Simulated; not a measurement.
ZrCl2 (R3m, No. 160) was calculated with PBE0 (PAW).

The run printed, among other lines:

```
WARN output.stress: scf.convergence.dr2_threshold = 1e-7 eV (the SCF's general default) is looser than the 3e-10 eV advised for a printed stress (1e-10 eV for …
WARN output.stress: scf.exx.energy_threshold = 1e-6 eV is looser than the 3e-8 eV advised for a stress under a hybrid functional (1e-8 eV for each atom of the …
Crystal: 3 atoms, lattice volume = 67.668 Å³
Basis set: ecut = 500 eV, 1729 PW (Γ), FFT grids on a1−a3, a2−a3, a3, exchange–correlation on 50×50×108 points (8 copies of the dense FFT grid, shifted against one another)
Bands: 17, of which v1, the nominal top of the filled ones, is band 13 counted from 1 (12 counted from 0)
Symmetry: 6 space group operations
Space group: R3m (ITA 160), of the structure as read, at distance tolerance 4.1e-5 Å
k-points: 65 of 512 (time reversal used)
Functional: x = pbe(κ = 0.804, μ = 0.2195149727645171), c = pbe(β = 0.06672455060314922), warm-up for x = 0.75 pbe(κ = 0.804, μ = 0.2195149727645171) + 0.25 exact, c = pbe(β = 0.06672455060314922)
SCF iter   1: F=—  HF=-6347.857955 eV  |F-HF|=—  |Δ(HF+E_count)|=         —  Δρ=4.12e-3  dr2=2.02e-2
SCF iter   2: F=—  HF=-6347.862109 eV  |F-HF|=—  |Δ(HF+E_count)|=   4.15e-3  Δρ=3.09e-3  dr2=2.17e-2
  ...
Crystal: 3 atoms, lattice volume = 67.668 Å³
Initial density: handed on by an earlier stage of this run
Functional: x = 0.75 pbe(κ = 0.804, μ = 0.2195149727645171) + 0.25 exact, c = pbe(β = 0.06672455060314922)
Crystal: 3 atoms, lattice volume = 67.668 Å³
SCF 3 converged in 5 iterations: F = -6351.808419 eV  dr2 = 1.46e-9
Crystal: 3 atoms, lattice volume = 67.668 Å³
SCF iter   1: F=—  HF=-6351.808420 eV  |F-HF|=—  |Δ(HF+E_count)|=         —  Δρ=1.52e-6  dr2=2.35e-9
SCF iter   2: F=-6351.808420 eV  HF=-6351.808420 eV  |F-HF|=1.86e-10  |Δ(HF+E_count)|=  6.23e-10  Δρ=6.98e-7  dr2=2.81e-10
SCF 4 converged in 2 iterations: F = -6351.808420 eV  dr2 = 2.81e-10
Free energy (F): -6351.808420 eV
Internal energy: -6351.808420 eV  (E = F + TS)
E sigma→0 (E₀):  -6351.808420 eV
Fermi energy:    9.148856 eV
--- Forces (eV/Å), atoms counted from 1 ---
  atom   1  Zr    -0.00000000    -0.00000000     0.00010893
  atom   2  Cl    -0.00000000     0.00000000    -0.18487818
  atom   3  Cl     0.00000000    -0.00000000     0.18465973
--- Stress (GPa, compression-positive) ---
       -1.240888       0.000000       0.000000
        0.000000      -1.240888      -0.000000
        0.000000      -0.000000      -0.692510
  P = ⅓ Tr σ = -1.0581 GPa (-10.581 kbar)
```

### Question
Write an input file that produces this run.

### Answer
This is not unique; one that fits is 
Input:
```yaml
crystal:
  lattice:
    - [1.7024069287, 0.9828850985, 6.7400886311]
    - [-1.7024069287, 0.9828850985, 6.7400886311]
    - [0.0, -1.9657701971, 6.7400886311]
  atoms:
    - { symbol: Zr, position: [0.0000751477, 0.0000751477, 0.0000751477] }
    - { symbol: Cl, position: [0.4180363879, 0.4180363879, 0.4180363879] }
    - { symbol: Cl, position: [0.2487814644, 0.2487814644, 0.2487814644] }
kpoints:
  mp_grid: { grid: [8, 8, 8] }
hamiltonian:
  xc: pbe0
  pseudopotentials: { kind: paw }
  dispersion: none
scf:
  occupations: { method: gaussian, width: 0.02 }
output:
  forces: true
  stress: true
  eigenvalues: true
basis:
  ecutwfc: 500
  ecutrho_ratio: 4
  xc_grid: 2
magnetization:
  spin_polarized: false
```

The PAW data were made under PBE.

Note: cell and atoms aren't relaxed at this level (largest force 0.18 eV/Å, pressure -1.1 GPa). Note: the cell has widely spaced layers and the level no dispersion term, so their spacing and the moduli can rest on weak binding.
